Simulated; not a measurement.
Consider interstitial Br in silicon, charge state -1. The step: several atoms move together, Si the farthest; the atom moves 1.72 Å along (0.00, -0.22, -0.22) of the unit cell; the moving atom starts with neighbours Br at 2.39; Si at 2.32, Si at 2.35, Si at 2.40 Å and ends with Br at 2.39; Si at 2.32, Si at 2.35, Si at 2.40 Å. DFT values are from the program (plane-wave PAW, 420 eV unless said) in a cell of 64 host sites, spin-restricted, static, with no finite-size correction. The charge state is imposed; whether it is stable for some Fermi level was not computed. Sites that were not tried may lie lower. For the PBE band: the saddle point's order was not checked, and it lies on a symmetry element of the cell, where a band can be held.

```csv
Level,Forward barrier (eV),Cost of the band or of the saddle's single point
"PBE, a 2×2×2 k-point mesh shifted by half a step, band relaxed",1.38,roughly 80 core-minutes
"r2SCAN at 500 eV, a 2×2×2 k-point mesh shifted by half a step, same geometries",___,very roughly 3 core-minutes
```

Question: Fill in the missing entries.

Answer: 
- r2SCAN at 500 eV, a 2×2×2 k-point mesh shifted by half a step, same geometries, Forward barrier (eV): 1.41

The program is a code for electronic structure.
